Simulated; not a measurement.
# Cu on the 1x1 (111) surface of fcc Au (the real clean face reconstructs), one in a 1x1 cell, started at the site 'hollow Au-Au-Au over Au at depth 2.4 Å'

These are PBE (plane waves to 420 eV, PAW) values and carry that method's errors.

Model: 5-atom slab, 7.2 Å thick at the start under the adsorbate (thin: gaps and levels are the slab's own), 12x12x1 mesh, Fermi-Dirac 0.1 eV, dipole correction, 2 atoms held, the rest relaxed; symmetry of the start imposed; no spin, no spin-orbit, no U, no dispersion correction. At the end it is bonded to 3 Au. In PBE it is, or lies within 0.03 eV of, the lowest of the starts that converged.

* **adsorption energy against an atom of fcc Cu**: 0.49 eV
* **work function of the top face**: 4.51 eV
* **change of the work function**: -0.61 eV
* **change of the step from the bottom to the top vacuum level, against the clean slab**: -0.71 eV
* **energy released by relaxation**: 0.024 eV
* **height of the binding atom over the mean of the host atoms within 0.3 Å of the top one**: 2.047 Å
* **nearest host atoms of the binding atom**: Au at 2.66 Å, Au at 4.46 Å, Au at 7.06 Å
* **largest move of a host atom**: 0.02 Å
* **cost**: roughly 70 core-seconds

A negative adsorption energy means that the adsorbate is more stable on the surface than in its reference.
